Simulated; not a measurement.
## ZrSi (CrB type, Cmcm, No. 63, 4 atoms in the cell): properties by level of theory

| level (code) | equilibrium volume per atom (Å³/atom) | enthalpy of formation (eV/atom) |
|---|---|---|
| PBE | 17.71 | -0.946 |
| PBEsol | 17.24 | -1.027 |
| PBE-D3(BJ) | 17.12 | -1.042 |

Caveats: the relaxation could not lower the start's symmetry, so the cell can be a saddle point above a distorted one (PBE, PBEsol, PBE-D3(BJ)). The program's density-functional and Hartree–Fock values are scalar-relativistic unless marked +SOC, with PAW data made under PBE.

The structure is filed in the Materials Project as mp-11322. Enthalpies of formation are static-lattice values against hcp Zr and diamond-type Si.

The program is a code for electronic structure.
